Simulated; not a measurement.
CaO under load (space group Fm-3m), the program with PBE, rigid bands. Condition of this run: hydrostatic pressure of -2.2 GPa (compression positive) (the target of the relaxation). Band gap 3.65 eV, N_c = 3.96e19 cm⁻³ and N_v = 1.61e20 cm⁻³ at 300 K, conductivity masses of 0.576 mₑ (electrons) and 1.41 mₑ (holes). Take k_BT = 0.02585 eV.

### Question
Find the intrinsic carrier density and the intrinsic Fermi level.

### Answer
n_i = √(N_c N_v) exp(−E_g/2k_BT) = 7.98e19 × exp(−70.59) = 1.8e-11 cm⁻³. The level lies (k_BT/2) ln(N_v/N_c) = 18 meV from mid-gap (positive towards the conduction band). Each 0.1 eV added to the gap lowers n_i by a factor of 6.9.

### Question
A film of it is 3 nm thick. Estimate the confinement energies in an infinite well.

### Answer
ħ²π²/(2m t²) = 0.376 eV·nm²/(m/mₑ × t²) gives 72.5 meV for electrons and 29.6 meV for holes, so the gap would widen to about 3.75 eV. Finite barriers and nonparabolic bands lower this, and with several valleys or bands the heaviest mass along the normal sets the lowest level, not this average.

### Question
What thermal injection velocity √(2k_BT/πm) limits a ballistic channel?

### Answer
7.09e6 cm/s for electrons and 4.53e6 cm/s for holes, a ratio of √(m_h/m_e) = 1.56, for dilute carriers.

Rigid bands with the computed gap; masses take one relaxation time for all states. Spin-orbit coupling is left out; where it splits the top of the valence band, N_v and the p-type Seebeck coefficient come out somewhat high without it. Geometry: cell and atoms relaxed with PBEsol.
